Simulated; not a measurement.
A structure of (Nb,Ta)N alloy cell NbTa3N4 (rock salt start) off equilibrium:

```xyz
16
Lattice="0.0000 4.4296 4.4296 4.4296 0.0002 4.4294 4.4296 4.4294 0.0002" Properties=species:S:1:pos:R:3 pbc="T T T"
Ta     0.0000     0.0000     0.0000
Nb     2.2148     2.2147     0.0001
Nb     2.2148     0.0001     2.2147
Ta     4.4296     2.2148     2.2148
Ta     0.0000     2.2148     2.2148
Ta     2.2148     4.4295     2.2149
Ta     2.2148     2.2149     4.4295
Ta     4.4296     4.4296     4.4296
N      2.2148     2.2715     2.2715
N      4.3729     4.4295     2.2149
N      4.3729     2.2149     4.4295
N      6.6444     4.4863     4.4863
N      2.2148     4.3729     4.3729
N      4.4864     6.6443     4.4297
N      4.4864     4.4297     6.6443
N      6.6444     6.5877     6.5877
```

Method: PBE (plane waves to 420 eV, PAW). No spin–orbit coupling; the runs are not spin-polarised. Its k-point mesh 5×5×5, Fermi–Dirac width 0.05 eV.

What forces act on the atoms (eV/Å, in the order given), and what is the pressure?


| atom | Fx | Fy | Fz |
|---|---|---|---|
| Ta1 | 0.000 | 0.000 | 0.000 |
| Nb2 | 0.000 | 0.000 | 0.000 |
| Nb3 | 0.000 | 0.000 | 0.000 |
| Ta4 | 0.000 | 0.000 | 0.000 |
| Ta5 | 0.000 | 0.000 | 0.000 |
| Ta6 | 0.000 | 0.000 | 0.000 |
| Ta7 | 0.000 | 0.000 | 0.000 |
| Ta8 | 0.000 | 0.000 | 0.000 |
| N9 | 0.000 | -0.400 | -0.400 |
| N10 | 0.422 | 0.000 | 0.000 |
| N11 | 0.422 | 0.000 | 0.000 |
| N12 | 0.000 | -0.400 | -0.400 |
| N13 | 0.000 | 0.400 | 0.400 |
| N14 | -0.422 | 0.000 | 0.000 |
| N15 | -0.422 | 0.000 | 0.000 |
| N16 | 0.000 | 0.400 | 0.400 |

Pressure: -1.54 GPa.
